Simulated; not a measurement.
B20 (FeSi-type) SiOs, treated with PBE (PAW).

Settings: plane-wave cutoff 500 eV, no spin polarisation, scalar-relativistic PAW data made under PBE.

Computed at the level's own relaxed cell.

Problem. Give the computed equilibrium volume per atom and lattice constant a.

Solution. 
- equilibrium volume per atom: 13.73 Å³/atom
- lattice constant a: 4.789 Å

Spin–orbit coupling is not included.

The program is an electronic-structure code.
